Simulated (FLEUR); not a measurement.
Converging the k-point mesh: AgCl (I4mm, 2 atoms in the cell)

```
AgCl
1.0
    0.00000     2.76112     2.76112
    2.76112     0.00000     2.76112
    2.76112     2.76112     0.00000
Ag Cl
1 1
Direct
  0.00905   0.00905   0.99095
  0.50000   0.50000   0.50000
```

Computed with PBE, all-electron FLAPW (FLEUR), scalar-relativistic valence.

Base settings: Kmax = 4.3 1/bohr; GmaxXC = 12.9 1/bohr; xcFunctional = pbe; jspins = 1; l_soc = F; mode = hist; fermiSmearingEnergy = 0.00073499 Htr; mesh (inpgen div1-3) = 4 4 4; inpgen gamma flag = true; Gmax = 12.9 1/bohr.

Moved along: kpt_gamma.

Only quantities that move along the ladder and can be compared are tabulated.

These are the values that this program gave, and no reference: the default basis lacks the next d shell.

The starting cell has typed, rounded lattice constants, without a prior relaxation at this level. Its lattice was rescaled by up to half a per cent. One atom was moved a little off its site on purpose. Values depend on the basis (sphere radii, cutoffs, local orbitals), which need not be converged.

Steps (kpt_div): 2 2 2; 3 3 3; 4 4 4; 5 5 5; 6 6 6; 7 7 7; 8 8 8; 9 9 9; 10 10 10; 11 11 11; 13 13 13; 15 15 15; 18 18 18.

Question: What is the coarsest kpt_div that holds the free energy within 5 meV/atom of the last step, with all finer ones?

Answer: 5 5 5; the step before is off by 6.5 meV/atom.

| kpt_div | free energy less the last step's (meV/atom) | gap on the mesh (eV) |
|---|---|---|
| 2 2 2 | 366.86 | 0.855 |
| 3 3 3 | 29.93 | 1.324 |
| 4 4 4 | 6.48 | 0.940 |
| 5 5 5 | 1.07 | 1.089 |
| 6 6 6 | 0.23 | 0.943 |
| 7 7 7 | 0.05 | 1.019 |
| 8 8 8 | 0.02 | 0.943 |
| 9 9 9 | -0.01 | 0.989 |
| 10 10 10 | -0.03 | 0.943 |
| 11 11 11 | 0.00 | 0.974 |
| 13 13 13 | -0.01 | 0.965 |
| 15 15 15 | 0.00 | 0.960 |
| 18 18 18 | 0.00 | 0.943 |

The gap on the mesh jumps up and down from mesh to mesh; it is no smooth measure of convergence.
